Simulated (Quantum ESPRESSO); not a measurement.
Input and output of a self-consistent single point for AlCr₄GaC₂ (P-6m2, 8 atoms in the cell) (Quantum ESPRESSO).

Method of the run: PBEsol, GBRV 1.5 ultrasoft (PBESOL) pseudopotentials (plane waves; Quantum ESPRESSO).

```
AlCr4GaC2
1.0
    2.85475     0.00000     0.00000
   -1.42738     2.47229     0.00000
    0.00000     0.00000    12.61409
Al Cr Ga C
1 4 1 2
Direct
  0.66667   0.33333   0.00000
  0.66667   0.33333   0.66468
  0.66667   0.33333   0.33532
  0.33333   0.66667   0.83417
  0.33333   0.66667   0.16583
  0.33333   0.66667   0.50000
  0.00000   0.00000   0.74958
  0.00000   0.00000   0.25042
```

Reference input (self-consistent single point, DFT, PBEsol, plane waves, GBRV 1.5 ultrasoft (PBESOL) pseudopotentials): ecutwfc = 50 Ry; ecutrho = 400 Ry; occupations = smearing; smearing = cold; degauss = 0.0147 Ry; K_POINTS = automatic 7 7 2 0 0 0; conv_thr = 1e-11 Ry; mixing_beta = 0.7. This run's input differs from it in these lines:

```diff
@@ -17,3 +17,3 @@
     smearing = 'cold'
-    degauss = 0.0147
+    degauss = 0.0073499
 /
```

Output (repeated stretches shortened):

```
     Self-consistent Calculation

     iteration #  1     ecut=    50.00 Ry     beta= 0.70

---- Real-time Memory Report at c_bands before calling an iterative solver
           307 MiB given to the printing process from OS
           110 MiB allocation reported by mallinfo(arena+hblkhd)
------------------

     negative rho (up, down):  5.324E-03 0.000E+00

     total energy              =   -1019.31139484 Ry
     estimated scf accuracy    <     150.76766919 Ry

     iteration #  2     ecut=    50.00 Ry     beta= 0.70

---- Real-time Memory Report at c_bands before calling an iterative solver
   [... lines left out ...]
           384 MiB given to the printing process from OS
           145 MiB allocation reported by mallinfo(arena+hblkhd)
------------------

     negative rho (up, down):  3.805E-03 0.000E+00

     total energy              =   -1146.29420471 Ry
     estimated scf accuracy    <          2.6E-11 Ry

     iteration # 25     ecut=    50.00 Ry     beta= 0.70

---- Real-time Memory Report at c_bands before calling an iterative solver
           384 MiB given to the printing process from OS
           145 MiB allocation reported by mallinfo(arena+hblkhd)
------------------

     negative rho (up, down):  3.805E-03 0.000E+00
     End of self-consistent calculation

     the Fermi energy is    15.7193 ev

!    total energy              =   -1146.29420470 Ry
     estimated scf accuracy    <          9.4E-13 Ry
     smearing contrib. (-TS)   =      -0.00056414 Ry
     internal energy E=F+TS    =   -1146.29364056 Ry

     convergence has been achieved in  25 iterations

     negative rho (up, down):  3.805E-03 0.000E+00

     Forces acting on atoms (cartesian axes, Ry/au):

     atom    1 type  1   force =     0.00000000   -0.00000000    0.00000000
     atom    2 type  2   force =     0.00000000   -0.00000000    0.01282637
     atom    3 type  2   force =     0.00000000   -0.00000000   -0.01282637
     atom    4 type  2   force =     0.00000000    0.00000000   -0.01608516
     atom    5 type  2   force =     0.00000000   -0.00000000    0.01608516
   [... lines left out ...]
     Total force =     0.029196     Total SCF correction =     0.000006
   [... lines left out ...]

     negative rho (up, down):  3.805E-03 0.000E+00
          total   stress  (Ry/bohr**3)                   (kbar)     P=      -77.35
  -0.00055005   0.00000000  -0.00000000          -80.92        0.00       -0.00
   0.00000000  -0.00055005   0.00000000            0.00      -80.92        0.00
  -0.00000000   0.00000000  -0.00047737           -0.00        0.00      -70.22

   JOB DONE.
```

The run converged in 25 iterations. Against the reference run the free energy hardly moves (within 1 meV/atom), the pressure stays near -7.74 GPa while the zz stress (positive for compression) goes from -7.40 to -7.02 GPa and the largest force hardly changes (0.421 to 0.414 eV/Å).

The starting cell comes from a database of computed structures (which also holds hypothetical and non-ambient phases and stackings), without a prior relaxation at this level. Its lattice was rescaled by a random factor within 2.5 % of one. Spin polarisation is off. With a pressure of about -8 GPa the cell is away from its equilibrium volume at this level.

Cost on one core of a shared machine: roughly 5 min.
